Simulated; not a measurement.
A periodic model of amorphous Si₄₀O₂₀:

```
OSi2
1.0
    9.92253    -0.23689     0.08220
   -0.23689    10.90539     0.21030
    0.08220     0.21030    10.12404
Si O
40 20
Cartesian
  6.92666   8.77626   7.09869
  2.17138   1.76236   5.66238
  0.31718  10.78717   3.44122
  0.77703  10.96253   6.99353
  6.70816   7.50605   4.99528
  8.28527   6.53075   6.79388
  2.63136   4.27285   2.55323
  3.40137   8.23109   3.27045
  9.27081  10.03213   1.19636
  5.23456   4.45720   7.35771
  2.80246   0.54836   3.74976
  7.63011   0.60104   9.76395
  0.93455   8.30595   5.15474
  6.78830   8.60600   9.49244
  8.27725   5.91124   4.37595
  4.59938   4.69234   9.65690
  1.02130  10.55516   9.35880
  4.84333   6.21273   5.73112
  7.88232   3.51847   4.52760
  1.83614   7.87337   1.46535
 -0.02045   6.55206   2.52589
  0.22025   4.18639   2.32331
  2.63337   5.64908   0.61199
  4.12646   2.38363   6.86205
  3.41040   2.09087   2.04593
  4.60552   8.53877   6.43678
  8.77977   6.53074   0.58539
  2.00306   8.77182   8.14698
  0.10584   3.95951   9.28672
  4.47379  10.15385   4.54804
  7.75864   0.24361   6.59570
  9.66259   0.88472   5.23289
  5.60915   2.47840  10.10780
  7.66139   4.28124   7.40865
  4.15781   5.95808   3.46206
  2.29500   1.69149   9.26663
  0.40539   6.14816   5.74745
  5.85231   5.87464   0.76755
  5.93891   1.19340   5.36052
  0.83894   6.15473   9.39660
  8.01206   0.82346   8.14684
  3.79912   1.84866   8.49002
  8.29853   8.14950  10.01391
  3.58371   8.82035   7.75005
  9.77463   3.31127   0.89563
  6.57457   2.47547   4.38912
  0.07447   9.21836   4.10050
  7.45862   5.53445   0.69262
  8.50886   3.64467   8.69553
  6.41252  10.13716   9.96751
  1.18544   9.24192   6.64187
  5.44016   5.80032   2.36858
  9.10294   3.11387   3.45980
  2.51107   8.27408   4.70199
  4.96923   1.78977   1.46403
  1.15611   2.79271   8.72786
  2.47439   1.83145   0.71065
  1.46479   7.23099   8.26677
  5.72722   7.62076  10.27219
  8.24728   3.35805   6.14226
```

Methods: PBE, scalar-relativistic without spin-orbit coupling; r2SCAN, scalar-relativistic without spin-orbit coupling; HSE06, scalar-relativistic without spin-orbit coupling. Neutral PBE cell, which sets geometry, pressure and energy: sampling: a 2×2×2 Γ-centred mesh; Fermi-Dirac width 0.02 eV; no spin polarisation. The usual formal charges leave 120 electrons over, so the level spacing at the Fermi energy parts defect or band states and needn't be the band gap. Exact exchange is cut at the faces of this 10 Å cell, which leaves hybrid gaps a finite-size error.

A CHGNet melt-quench gave the starting glass, which DFT then relaxed. O atoms were pushed apart under 1.9 Å during the dynamics, to hinder bonds among them. The hot cell started wider than the set density and was brought back towards it in steps. It is the lowest in DFT energy of 2 quenches. It is a model cell: composition and starting density were chosen by hand, and all elements were melted together. No dispersion term was used. A short ab initio anneal came between quench and relaxation. The simulated quench is rapid and tends to freeze in more defects than a deposited or slowly cooled glass has. One small periodic cell is one sample of the glass; other quenches scatter about these values. The volume was held where the preparation left it and the shape relaxed. Cycles of charging lowered its energy after that relaxation.

Question: Give the pressure, the energy against reference phases and the spacing of the highest filled and lowest empty levels.

Answer: 
```yaml
Pressure on a 2×2×2 Γ-centred mesh: -1.24 GPa
Largest force and stress component on that mesh (the relaxation ran on the zone centre alone): 0.34 eV/Å and 2.0 GPa
Energy relative to alpha cristobalite + silicon (lowest mix at this level among the phases computed, not always the ambient ones): 0.470 eV/atom
Level spacing at the Fermi energy on a 2×2×2 Γ-centred mesh (PBE): 0.23 eV
Level spacing at the Fermi energy at the zone centre (PBE): 0.80 eV
Level spacing at the Fermi energy at the zone centre (r2SCAN): 0.92 eV
Level spacing at the Fermi energy at the zone centre (HSE06): 1.31 eV
Distance between the nearest levels spread over more than a fifth of the atoms or a third of the atoms of their main element (six at least) (PBE, zone centre): 0.89 eV
```

Question: At PBE and the zone centre, how localised are the states just below and above the Fermi level (participation number: the atoms over which a state spreads)?

Answer: The highest filled state is spread over 11.4 atoms' worth, largest on Si9, with weights by element (charge in smoothed Voronoi cells) Si 0.88, O 0.12. The lowest empty state is spread over 22.3 atoms' worth, largest on Si8, with weights by element (charge in smoothed Voronoi cells) Si 0.91, O 0.09.

At PBE the highest filled level at the zone centre is partly localised (a band-tail or defect state). The spacing falls from 0.80 eV at the zone centre to 0.23 eV on the 2×2×2 mesh, so the bands' dispersion matters and it is a value of this cell and mesh.

Cut-offs for bonds: Si-Si 2.60 Å, Si-O 1.96 Å, O-O 1.58 Å. Two cations that share two anions don't count as bonded, nor two that share one unless they lie closer than Si-Si 2.38 Å.

Added carriers, by the program with PBE, scalar-relativistic without spin-orbit coupling on the zone centre alone. Charged cells keep the cell fixed and stand in a uniform background, with no image correction, at a width of 0.01 eV; where the count is odd the moment is locked at 1 μB, unless the neutral cell bore moments. Each starts from the undistorted neutral geometry alone. PBE's self-interaction favours spread-out carriers, so it can miss traps that a hybrid finds.

Question: What happens at PBE when the cell takes an extra electron and the atoms relax?

Answer: Relaxation lowers the charged cell by 0.18 eV. The largest moves are Si37 0.43 Å, Si15 0.32 Å, Si21 0.19 Å, Si5 0.17 Å. The level that holds the added charge spreads over 23.2 atoms' worth, most on Si8 (weight 0.10): a carrier spread over the cell. No bond crosses its cut-off with a change of over 0.15 Å. Made neutral again at that geometry, the cell lies +0.16 eV from the neutral start (a closed shell was imposed there, with levels 0.46 eV apart, so this is an upper bound).

Question: What happens at PBE when the cell takes a hole and the atoms relax?

Answer: Relaxation lowers the charged cell by 0.22 eV. The largest moves are Si9 0.32 Å, O43 0.22 Å, Si20 0.16 Å, Si12 0.13 Å. The level that was emptied spreads over 13.1 atoms' worth, most on Si9 (weight 0.22): a partly localised carrier. No bond crosses its cut-off with a change of over 0.15 Å. Made neutral again at that geometry, the cell lies +0.20 eV from the neutral start (a closed shell was imposed there, with levels 0.41 eV apart, so this is an upper bound).

Ahead of the cycles of charging, a PBE run started with 1 μB on atoms that lack a bond or may hold spare charge lost its moments; other starts weren't tried.
